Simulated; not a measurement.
A computed series for InP: response to strain

Take InP in the zinc blende structure (space group F-43m, No. 216; a = 5.960 Å) as the base. Axes: x, y, z lie along the cube axes.

Strains are applied to the cell and any free atomic positions relax; under biaxial strain the out-of-plane vector relaxes too.

Levels (PAW, earlier PAW set): PBE (420 eV, without spin-orbit coupling); r2SCAN (500 eV, no spin-orbit coupling).

The base cell above is that of PBE; each level relaxes its own structures.

Notes on the quantities. pressure: mean of the normal stresses, compression positive.

| case | pressure, PBE | pressure, r2SCAN |
|---|---|---|
| biaxial strain −2.22 %, plane normal [001], relaxed out of plane | 1.34 GPa | 1.48 GPa |
| biaxial strain −1.22 %, plane normal [001], relaxed out of plane | 0.71 GPa | 0.79 GPa |
| biaxial strain −1.70 %, plane normal [111], relaxed out of plane | 1.55 GPa | 1.73 GPa |
| isotropic strain −4.11 % | 10.04 GPa | 11.42 GPa |
| isotropic strain −2.32 % | 4.94 GPa | 5.65 GPa |
| isotropic strain +0.69 % | -1.17 GPa | -1.34 GPa |
| uniaxial strain ε_xx = +1.56 % | -0.89 GPa | -1.02 GPa |
| uniaxial strain ε_yy = +4.13 % | -2.21 GPa | -2.54 GPa |
| tensor shear ε_xy = −1.59 % | 0.01 GPa | 0.02 GPa |
| tensor shear ε_xz = +1.42 % | 0.01 GPa | 0.02 GPa |
| tensor shear ε_yz = −0.50 % | 0.00 GPa | 0.01 GPa |
| strain tensor (xx, yy, zz, yz, xz, xy) = (+1.98, −1.28, −1.30, +1.12, +0.64, +0.31) % | 0.37 GPa | 0.43 GPa |

The two levels differ by at most about 1.39 GPa. They put the cases in the same order.

Whether these cells are dynamically stable was not tested.
